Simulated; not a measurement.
These are PBE (plane waves to 420 eV, PAW) values and carry that method's errors.

Planar average of the electrostatic potential across the slab, in eV from the Fermi level, for H on the unreconstructed (100) surface of rock-salt NbC (top plane C + Nb), one in a 2x2 cell, started at the site 'hollow C-C-Nb-Nb':

| z (Å) | V (eV) |
|---|---|
| 5.20 | 3.64 |
| 5.49 | 3.64 |
| 5.78 | 3.64 |
| 6.07 | 3.64 |
| 6.36 | 3.63 |
| 6.64 | 3.62 |
| 6.93 | 3.60 |
| 7.22 | 3.56 |
| 7.51 | 3.47 |
| 7.80 | 3.27 |
| 8.09 | 2.86 |
| 8.38 | 1.97 |
| 8.67 | 0.01 |
| 8.96 | -4.72 |
| 9.24 | -14.15 |
| 9.53 | -22.69 |
| 9.82 | -23.34 |
| 10.11 | -16.59 |
| 10.40 | -8.57 |
| 10.69 | -3.48 |
| 10.98 | -3.41 |
| 11.27 | -9.17 |
| 11.56 | -19.03 |
| 11.84 | -24.94 |
| 12.13 | -21.73 |
| 12.42 | -13.04 |
| 12.71 | -5.82 |
| 13.00 | -3.09 |
| 13.29 | -5.57 |
| 13.58 | -12.64 |
| 13.87 | -21.40 |
| 14.16 | -24.94 |
| 14.44 | -19.40 |
| 14.73 | -9.55 |
| 15.02 | -3.47 |
| 15.31 | -3.18 |
| 15.60 | -8.00 |
| 15.89 | -16.36 |
| 16.18 | -23.39 |
| 16.47 | -22.83 |
| 16.76 | -14.54 |
| 17.04 | -5.31 |
| 17.33 | -0.38 |
| 17.62 | 1.41 |
| 17.91 | 2.51 |
| 18.20 | 3.39 |
| 18.49 | 3.76 |
| 18.78 | 3.94 |
| 19.07 | 4.02 |
| 19.36 | 4.06 |
| 19.64 | 4.07 |
| 19.93 | 4.08 |
| 20.22 | 4.09 |
| 20.51 | 4.09 |
| 20.80 | 4.09 |
| 21.09 | 4.09 |
| 21.38 | 4.09 |
| 21.67 | 4.09 |
| 21.96 | 4.09 |

Model: 33-atom slab, 6.8 Å thick at the start under the adsorbate (thin: gaps and levels are the slab's own), 5x5x1 mesh, Fermi-Dirac 0.1 eV, dipole correction, 16 atoms held, the rest relaxed; held to the start's symmetry, so lower structures may exist; no spin, no spin-orbit, no U, no dispersion correction.

Task: The surface cell has an area of 40.23 Å². What dipole along the normal does the step between the two vacuum levels imply?

Result: the top vacuum level lies 0.45 eV above the bottom one; p = −ε₀ A ΔV/e gives -0.099 e·Å a cell.
